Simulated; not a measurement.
Step 10 of the relaxation of Si vacancy + 4 H in alpha quartz, charge 0: positions (Å) and forces (eV/Å). All values below come from PBE, PAW (plane waves to 420 eV). 2×2×2 Γ-centred k-points, no spin polarisation. The relaxation began from host sites, with small random moves. Other starts of this defect can end lower.

```
75
Lattice="10.0423 0.0000 0.0000 -5.0211 8.6968 0.0000 0.0000 0.0000 11.0190" Properties=species:S:1:pos:R:3:forces:R:3 pbc="T T T"
Si     2.4340     0.0496     3.6791   -0.0006   -0.0212    0.0376
Si     1.4189     2.2714    -0.0066    0.1777    0.0199   -0.0457
O     -1.2757     3.3390     3.1422    0.1828   -0.3009   -0.8075
O      0.3966     1.5505     1.0345   -0.3460    0.0549    0.2147
O      1.4531     1.1859     4.3140    0.0269    0.0215   -0.0387
O      0.7823     3.6974     4.8192   -0.0729   -0.0178    0.0451
O      3.3927     0.7106     2.5351   -0.0247   -0.0124   -0.0238
O      2.8788     2.5688     0.6548   -0.0990    0.0076    0.0535
Si    -1.1747     2.0383     7.3537   -0.0151    0.0143   -0.0244
Si     2.4238     0.0256     9.1413   -0.0097   -0.0261   -0.0282
Si     1.3020     2.3106     5.4894   -0.0184    0.0215    0.0054
O     -1.0391     3.1820     8.5130   -0.0038   -0.0236    0.0394
O      0.2534     1.7809     6.6211    0.0254    0.0031    0.0038
O      1.5177     1.2023     9.7915    0.0392    0.0288    0.0252
O      0.8098     3.6565    10.4035    0.0048   -0.0334   -0.0065
O      3.3758     0.6914     8.0017   -0.0032   -0.0065    0.0131
O      2.7441     2.5737     6.1982   -0.0058   -0.0031    0.0051
Si    -3.7048     6.4583     1.8579   -0.0476    0.0134   -0.0024
Si    -0.1928     4.4045     3.7129    0.0230   -0.0519    0.0082
Si    -1.2065     6.6319    -0.0133    0.0402    0.0094   -0.0088
O     -3.5270     7.6170     2.9863    0.0232   -0.0077    0.0118
O     -2.2923     6.1758     1.1074   -0.0012   -0.0201   -0.0087
O     -1.0454     5.5874     4.4218    0.0535    0.0664   -0.0328
O     -1.6698     8.1084     4.8666   -0.0307    0.0109    0.0136
O      0.7483     4.9795     2.5035   -0.0411   -0.0164   -0.0162
O      0.2211     6.9059     0.7153   -0.0116    0.0099   -0.0124
Si    -3.7278     6.4532     7.3653   -0.0269    0.0023   -0.0104
Si    -0.1128     4.3156     9.2277   -0.0073    0.0285   -0.0287
Si    -1.1904     6.7178     5.5678    0.0068   -0.0212    0.0323
O     -3.6035     7.6304     8.4820    0.0038    0.0025    0.0031
O     -2.2807     6.2115     6.6694    0.0198   -0.0134   -0.0154
O     -1.0749     5.4432     9.8977   -0.0193    0.0009    0.0069
O     -1.6668     8.0115    10.2747   -0.0147    0.0031    0.0155
O      0.8268     4.9967     8.0860   -0.0178   -0.0074    0.0064
O      0.2427     6.9381     6.3030   -0.0299    0.0006    0.0009
Si     3.9037     2.0834     1.8297    0.0784    0.0011    0.0165
Si     7.3195    -0.0916     3.7388    0.1192    0.0634   -0.0653
Si     6.3388     2.2897    -0.0658    0.0462   -0.1024    0.0832
O      4.0012     3.2433     2.9617   -0.0167    0.0115   -0.0130
O      5.3669     1.8140     1.1573    0.0039    0.0328   -0.0550
O      6.4042     1.0682     4.4252   -0.0238    0.0244    0.0314
O      5.8941     3.6578     4.8047    0.0039    0.0232   -0.0204
O      8.3107     0.5029     2.5890   -0.1745    0.0549   -0.0559
O      7.8355     2.5509     0.5964    0.2234   -0.3417   -0.0217
Si     3.8149     2.1111     7.3364    0.0079    0.0094   -0.0124
Si     7.4198    -0.0160     9.1906   -0.0202    0.0168    0.0072
Si     6.3498     2.2734     5.5199    0.0134   -0.0536   -0.0209
O      3.9003     3.2781     8.4785    0.0156   -0.0082    0.0117
O      5.2718     1.8707     6.6697   -0.0036    0.0158    0.0049
O      6.4336     1.1180     9.8296    0.0482    0.0450   -0.0167
O      5.7943     3.6771    10.3212    0.0201   -0.0288   -0.0133
O      8.3836     0.6512     8.0600   -0.0049    0.0089    0.0056
O      7.7893     2.5181     6.2350    0.0021    0.0096    0.0166
Si     1.2522     6.3926     1.8699    0.0423    0.0502    0.0107
Si     4.9395     4.3535     3.6896   -0.0157    0.0022    0.0447
Si     3.7913     6.6572     0.0584   -0.0257    0.0081    0.0054
O      1.3069     7.4822     3.0833   -0.0347   -0.0229   -0.0019
O      2.7123     6.1742     1.1808    0.0022    0.0027    0.0000
O      3.9552     5.4255     4.4126    0.0100   -0.0161   -0.0142
O      3.2673     7.9478     4.8650   -0.0400   -0.0304    0.0479
O      5.8707     5.0780     2.5732    0.0224   -0.0014   -0.0067
O      5.2323     6.9135     0.7563    0.0301    0.0012    0.0094
Si     1.3150     6.3823     7.3924    0.0320    0.0230   -0.0173
Si     4.8514     4.3893     9.1953   -0.0209    0.0203   -0.0277
Si     3.7997     6.5798     5.5473    0.0199    0.0459   -0.0277
O      1.4728     7.5277     8.5361   -0.0005   -0.0041    0.0147
O      2.7427     6.0778     6.6787   -0.0095   -0.0213    0.0224
O      3.9157     5.5054     9.9226    0.0118   -0.0214    0.0096
O      3.3189     8.0548    10.3801   -0.0028   -0.0082   -0.0043
O      5.8202     5.0781     8.0810    0.0149   -0.0014    0.0211
O      5.2369     6.9022     6.2334    0.0132   -0.0183    0.0161
H      0.2527     1.7157     1.9860    0.1211    0.0007   -0.2783
H     -2.1388     1.2078     2.0480    0.1055   -0.0676    0.0629
H     -1.4271     3.2580     2.1637   -0.1448    0.2308    0.6756
H     -1.4522     1.9693     0.3284   -0.2504    0.3095    0.1242
```

The cell's energy here lies 0.24 eV above the relaxed end, reached after 18 steps.
